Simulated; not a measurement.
Take CdTe in the zinc blende structure (space group F-43m, No. 216; a = 6.619 Å) as the base. Axes: x, y, z lie along the cube axes.

Perturbation: tensile biaxial strain of 3.45 % in the plane normal to [111], as in epitaxy on a mismatched substrate; the out-of-plane cell vector and the atoms relax.

Level of theory: PBE (PAW; 420 eV plane waves; spin-orbit coupling left out), earlier PAW set.

Problem. Give the band edges at the high-symmetry points of the new zone, measured from its valence-band maximum.

Solution. 
```csv
point,valence edge (eV),conduction edge (eV)
Γ,-0.03,0.38
T,-0.88,1.27
H₂,-1.89,3.61
H₀,-1.89,3.61
L,-0.60,1.71
S₀,-1.25,3.00
S₂,-1.25,3.00
F,-1.48,2.38
```

The gap is 0.38 eV, indirect, Γ–S₀ (8 % along) → Γ.

With Te present, leaving out spin-orbit coupling can change the band edges. Stability against distortions was not tested. Labels are those of the standard path for the cell's own space group.
